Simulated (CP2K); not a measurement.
## A worked fit of the energy of slabs against their depth, with one run withheld: a (110) slab of AlN (cut from a parent of space group no. 216; 12 atoms in the cell)

```xyz
12
Lattice="4.4019 0.0000 0.0000 0.0000 3.1126 0.0000 0.0000 0.0000 21.7815" Properties=species:S:1:pos:R:3 pbc="T T T"
Al     0.0000     2.3345     8.5563
Al     2.2010     0.7782     7.0000
Al     0.0000     2.3345    11.6689
Al     2.2010     0.7782    10.1126
Al     0.0000     2.3345    14.7815
Al     2.2010     0.7782    13.2252
N      1.1005     2.3345     7.0000
N      3.3014     0.7782     8.5563
N      1.1005     2.3345    10.1126
N      3.3014     0.7782    11.6689
N      1.1005     2.3345    13.2252
N      3.3014     0.7782    14.7815
```
(The smallest cell of the table.)

Computed with PBEsol, GPW, DZVP-MOLOPT-SR-GTH basis, GTH-PBE potentials (GTH_POTENTIALS) in CP2K.

Base settings: CUTOFF = 400 Ry; REL_CUTOFF = 50 Ry; SMEAR/METHOD = FERMI_DIRAC; ELECTRONIC_TEMPERATURE = 580.23 K; KPOINTS/SCHEME = MONKHORST-PACK 3 4 1; GAMMA_CENTERED = T; XC_FUNCTIONAL = PBE:PBESOL; Al/BASIS_SET = DZVP-MOLOPT-SR-GTH-q3; Al/POTENTIAL = GTH-PBE-q3; N/BASIS_SET = DZVP-MOLOPT-SR-GTH-q5.

The starting cell has typed, rounded lattice constants, without a prior relaxation at this level. The slab is cut from that crystal, and its faces are unrelaxed. Its lattice was rescaled by up to half a per cent. Spin polarisation is off, though cut faces can carry moments; a gap of a slab can lie between surface states. Values carry the incompleteness of an atom-centred basis. The potentials were made for another functional than the one used. Forces in the cell shown exceed 1 eV/Å.

Deep slabs follow E = 2Aγ + N·e, so a straight line through E against N gives the surface energy without a separate bulk run; a round N·e is taken off to keep the numbers short. The area A is 13.701 Å².

| atoms N | E − N·(-164.332 eV) (eV) |
|---|---|
| 12 | 3.1822 |
| 16 | 2.5443 |
| 20 | 1.9012 |
| 24 | ? |
| 32 | -0.0136 |

Fit the line to the 4 rows given and predict the withheld one.

Means: x̄ = 20.000, ȳ = 1.9035. Σ(x − x̄)(y − ȳ) = -35.80 and Σ(x − x̄)² = 224.0, so b = -0.1598 and a = ȳ − b·x̄ = 5.0995; γ = a/2A = 2.982 J/m² (unrelaxed) and e = -164.4918 eV per atom. The largest residual of the fitted rows is 0.0023. At x = 24 the line gives 1.2643 eV. The run gave 1.2654 eV, a miss of 0.0011 eV. The table is a window of a longer ladder. The rows were chosen because the form fits them, the withheld one included, so this shows the method and is no test of the form.

Left out of this page: 1 run of the series outside the window shown, repeating another row's setting, or not comparable.
